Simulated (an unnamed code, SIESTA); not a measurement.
**Bi₂Pd (I4/mmm, 3 atoms in the cell) computed with different codes at matched settings**

Self-consistent single point.

```xyz
3
Lattice="-1.6933 1.6933 6.6235 1.6933 -1.6933 6.6235 1.6933 1.6933 -6.6235" Properties=species:S:1:pos:R:3 pbc="T T T"
Bi     0.0000     0.0000     8.3763
Bi     0.0000     0.0000     4.8706
Pd     0.0000     0.0000     0.0000
```

Shared settings, as the unnamed code writes them: kpoints.mp_grid.grid = 9 9 9; magnetization.spin_orbit = true; scf.occupations.method = fermi_dirac; scf.occupations.width = 0.1 eV. Potentials and cutoffs stand in the table.

```
code                                                                                                                                                               model  pressure (GPa)  largest force (eV/Å)       cutoff
------  ----------------------------------------------------------------------------------------------------------------------------------------------------------------  --------------  --------------------  -----------
unnamed                                                                                                         PBEsol with spin-orbit coupling, PAW files made with PBE           -1.59                 0.070       420 eV
SIESTA  GGA PBEsol with spin-orbit coupling, numerical atomic orbitals DZP, PseudoDojo PBEsol fully relativistic norm-conserving potentials (rewritten from UPF to PSML)               –                 0.110  grid 350 Ry
```

A dash marks a value that a program does not give, or that is left out as unsure. The unnamed code's pressure is given without the Pulay correction for its finite cutoff; with it, the pressure is -1.50 GPa.

The spread over the programs that give each value: largest force within 0.040 eV/Å.

SIESTA uses small atom-centred bases, whose incompleteness enters pressures, forces and empty levels differently from a plane-wave cutoff.

The starting cell comes from a database of computed structures (which also holds hypothetical and non-ambient phases and stackings), without a prior relaxation at this level.

Keys are those of the unnamed code.
